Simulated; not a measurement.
Substrate model: Si(100) surface of dimers buckled in the p(2x2) pattern, one row of 4 dimers, 5 layers, bottom layer H-capped and fixed; cell 7.7 x 15.3 Å; about 6 Å thick over the host's atoms, 24 atoms held; the lower dihydride is canted and the layers over it are shifted sideways by a few tenths of an Å, alike in all states. Method: PBE-D3(BJ) (plane waves to 420 eV, PAW). k mesh 2 x 1 x 1. The slab states were run without spin polarisation. Results hold for this slab, coverage and mesh. Energies are static: no zero-point or thermal part. Each state was relaxed from one prepared geometry.

One CH3OH a cell is brought to Si(100) with buckled dimers. Relaxed result near the molecule:

```csv
atom,x (Å),y (Å),z (Å)
Si(28),1.554,8.320,7.955
Si(30),3.906,8.302,7.385
Si(31),4.193,12.135,7.857
C(b0),4.560,9.099,10.187
O(b1),4.877,8.181,9.087
H(b2),3.480,9.004,10.338
H(b3),5.843,8.181,8.916
H(b4),5.110,8.762,11.072
H(b5),4.816,10.128,9.905
```

Q: What is the adsorption energy against the free CH3OH and the slab before, and how much of it is dispersion?

A: -0.99 eV (negative: bound); the D3 term gives -0.21 eV of it. Bonds to the surface: Si(30)-O(b1) 1.96 Å.

This adsorbed start lies 0.05 eV over the lowest one found with the same atoms.
